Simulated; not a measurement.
**(Zn,Sn)N: SnZnN2**

A 16-atom cell of (Zn,Sn)N started in the wurtzite structure, site fractions Zn 0.500, Sn 0.500, short-range order -0.17 among the nearest mixed sites (0 is random, a negative value favours unlike neighbours), space group P1 at the end.

Levels used, each named beside its values: PBE (plane waves to 420 eV, PAW); HSE06 (plane waves to 420 eV, PAW). Geometries and values that name no level are of the first. No spin–orbit coupling. Its k-point mesh 3×4×4, Fermi–Dirac width 0.01 eV. HSE06 ran on meshes of its own (2×3×3); its edges and gaps are taken over the mesh and over extra points off it, mostly where PBE has its edges.

- volume per atom = 13.97 Å³
- N–Zn bonds (within 1.22 times the sum of covalent radii) = 2.074 Å on average, from 2.003 to 2.169 (16)
- N–Sn bonds (within 1.22 times the sum of covalent radii) = 2.101 Å on average, from 2.040 to 2.166 (16)
- PBE gap over the mesh and listed points off it = 0.08 eV
- HSE06 gap (2×3×3 mesh) = 0.53 eV

```yaml
crystal:
  lattice:
    - [6.83428, 0.00735, 0.00276]
    - [0.00637, 5.90263, 0.00180]
    - [0.00223, 0.00168, 5.54265]
  atoms:
    - { symbol: Zn, position: [0.00561, 0.33778, 0.01003] }
    - { symbol: Sn, position: [0.49105, 0.32933, 0.00526] }
    - { symbol: Sn, position: [0.24228, 0.83778, 0.01251] }
    - { symbol: Sn, position: [0.75458, 0.82523, 0.00556] }
    - { symbol: Zn, position: [0.24424, 0.16433, 0.49453] }
    - { symbol: Sn, position: [0.75996, 0.17295, 0.48918] }
    - { symbol: Zn, position: [0.49283, 0.67243, 0.48950] }
    - { symbol: Zn, position: [0.01030, 0.65997, 0.49390] }
    - { symbol: N, position: [0.00551, 0.33665, 0.37414] }
    - { symbol: N, position: [0.50042, 0.33557, 0.38091] }
    - { symbol: N, position: [0.25003, 0.83417, 0.38257] }
    - { symbol: N, position: [0.75032, 0.83174, 0.38126] }
    - { symbol: N, position: [0.24616, 0.16742, 0.87055] }
    - { symbol: N, position: [0.74795, 0.16533, 0.87543] }
    - { symbol: N, position: [0.49817, 0.66488, 0.87254] }
    - { symbol: N, position: [0.00059, 0.66443, 0.87012] }
```
